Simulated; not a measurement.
ZnS in the zinc blende structure: three-phonon plus isotope scattering at 300 K, which omits the four-phonon, boundary and defect scattering of a real crystal, from the program (plane waves, PAW) with several functionals, beside measured values. Phonon and k meshes: LDA 6×6×6 / 6×6×6; PBEsol 6×6×6 / 6×6×6; PBE 6×6×6 / 6×6×6; r2SCAN 6×6×6 / 6×6×6. Another polymorph of this substance is known too; which is more stable was not tested here. Dynamical quadrupoles are not included in the interpolation of the phonons between the solved wave vectors. Unless called populations, κ holds the coherence term between modes besides the Boltzmann populations. Scattering mesh 17×17×17. Misses against the measured value stand in brackets.

```tsv
quantity	LDA	PBEsol	PBE	r2SCAN	measured
lattice thermal conductivity (W/(m K))	69.2 (+156 %)	54.2 (+101 %)	36.6 (+36 %)	42.2 (+56 %)	27
```

Static volumes: LDA 18.58, PBEsol 19.21, r2SCAN 19.57, PBE 20.17 Å³/atom. The lattice thermal conductivity falls with the volume in this order; PBE lies closest to the measured value, and PBE is high by 36 %.

These misses hold whatever the vibrational approximation and the meshes add; that part was not separated from the functional's.

Measured values: Cormac Toher, Corey Oses, Jose J. Plata et al., Physical Review Materials (2017), arXiv:1611.05714.

The PAW data sets were generated under PBE and serve the other functionals too.

The program is an electronic-structure code.
